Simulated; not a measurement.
# The (10-11) surface of wurtzite CdS in its 1x1 cell (cut with top plane Cd, bottom plane Cd), relaxed from an ideal cut (the real face may reconstruct), with unlike faces, outermost plane spacing 1.47 Å in the ideal cut, from a spin-polarised start (in the relaxation 2 Cd–S bonds formed; 1 Cd–S bonds broke; S ended outermost)

Calculation: PBE (plane waves to 420 eV, PAW).

Set-up: 16 atoms, Cd8S8, 12.3 Å thick at the start; mesh 6x4x1; 0.025 eV smearing; dipole correction on; all atoms relaxed; held to the part of the start's symmetry that mesh and held atoms allow; spin-polarised from one start with parallel moments (other orders not tried), no spin-orbit, no U. The starting moment vanished.

| Quantity | Value |
|---|---|
| surface energy (mean of two unlike faces) | 0.53 J/m² |
| surface energy before relaxation (mean of two unlike faces) | 0.95 J/m² |
| gap of the slab on its k-mesh | 0.43 eV |
| highest filled level below the top vacuum level | 4.56 eV |
| energy released by relaxation | 1.69 eV |
| magnetic moment of the cell | 0.00 μB |
| cost | about 40 core-minutes (a rough figure) |
